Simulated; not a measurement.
Base system: ZnS (space group R3m, No. 160).

```
ZnS
1.0
    1.89188     1.09228     9.29991
   -1.89188     1.09228     9.29991
    0.00000    -2.18456     9.29991
Zn S
3 3
Cartesian
  0.00000   0.00000   0.00038
  0.00000   0.00000  21.69771
  0.00000   0.00000  15.49627
  0.00000   0.00000  25.57667
  0.00000   0.00000  13.17353
  0.00000   0.00000  19.37929
```

Computed with an electronic-structure code, PBEsol, PAW, cutoff 420 eV, no SOC.

Carriers are added at fixed cell with a uniform background; the Fermi–Dirac width is that of 300 K.

One change was made to it. Results:

The Fermi level relative to the doped band's edge (positive inside the band; to 0.05 eV) is +1.30 eV; the gap between the host's bands shrinks by 0.05 eV (2.13 eV → 2.08 eV); the gap character stays direct at Γ.

Problem. What was done to the base?
A. holes 7.0×10^21 cm⁻³
B. electrons 7.0×10^21 cm⁻³
C. electrons 3.0×10^21 cm⁻³

Solution. C, electrons 3.0×10^21 cm⁻³. For comparison, the gap between the host's bands in the other runs: electrons 7.0×10^21 cm⁻³ gives 2.02 eV; holes 7.0×10^21 cm⁻³ gives 2.32 eV.

Charged cell with a jellium background: band edges are those of the host's band count, energies are not comparable with the neutral cell, and many-body gap narrowing is missing. No phonon test of stability was made. This is not the structure that ZnS has at room temperature and ambient pressure.
